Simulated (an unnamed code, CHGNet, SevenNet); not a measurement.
Ladder of methods for the formation enthalpy of CsCl-type TiCo

Reference value: -0.428 ± 0.009 eV/atom (measured, 298 K, copied from a table, unchecked, no zero-point or thermal correction; as tabulated in Wang et al. (2021), doi:10.1038/s41598-021-94550-5).

```
level (code)              value (eV/atom)  difference (eV/atom)
------------------------  ---------------  --------------------
CHGNet 0.3.0 (CHGNet)              -0.464                -0.036
CHGNet-r²SCAN (CHGNet)             -0.409                +0.019
SevenNet-l3i5 (SevenNet)           -0.437                -0.009
LDA (unnamed code)                       -0.450                -0.022
PBE (unnamed code)                       -0.381                +0.047
PBEsol (unnamed code)                    -0.406                +0.022
PBE-D3(BJ) (unnamed code)                -0.418                +0.010
PBE-D4 (unnamed code)                    -0.376                +0.052
rVV10 (unnamed code)                     -0.395                +0.033
r²SCAN (unnamed code)                    -0.271                +0.157
HSE06 (unnamed code)                     -0.097                +0.331
PBE0 (unnamed code)                      -0.035                +0.393
```

Nearest, and too close to rank with a margin of 0.050 eV/atom (twice that across the reference) picked here for doubts on the reference and the settings, and for temperature and zero-point motion: SevenNet-l3i5 (-0.009 eV/atom), PBE-D3(BJ) (+0.010 eV/atom), CHGNet-r²SCAN (+0.019 eV/atom), PBEsol (+0.022 eV/atom), LDA (-0.022 eV/atom), rVV10 (+0.033 eV/atom), CHGNet 0.3.0 (-0.036 eV/atom), PBE (+0.047 eV/atom), PBE-D4 (+0.052 eV/atom). Farthest off: PBE0 (+0.393 eV/atom). Within 0.1 eV/atom: CHGNet 0.3.0, CHGNet-r²SCAN, SevenNet-l3i5, LDA, PBE, PBEsol, PBE-D3(BJ), PBE-D4, rVV10.

The measured value isn't corrected to a static lattice, so vibrations enter the comparison.  CHGNet 0.3.0: its training energies hold corrections fitted to measured formation enthalpies, but these act on compounds with anions such as oxides, not on intermetallics like TiCo. HSE06: hybrids on metals are sensitive to the k mesh and can open a false gap. PBE0: the TiCo run has no spin polarisation, so it can have missed a magnetic state, while the cobalt reference is ferromagnetic (2.2 μB per atom). Each level is taken at its own relaxed cells, except that HSE06's cobalt reference is a single-point run without relaxation. The unnamed code's density-functional and Hartree–Fock values are scalar-relativistic unless marked +SOC, with PAW data made under PBE.

Machine-learned potentials (CHGNet 0.3.0, CHGNet-r²SCAN, SevenNet-l3i5) are trained on DFT data, which may include these solids.

Differences are worked out from the printed values.

The unnamed code is a quantum-chemistry and plane-wave program.
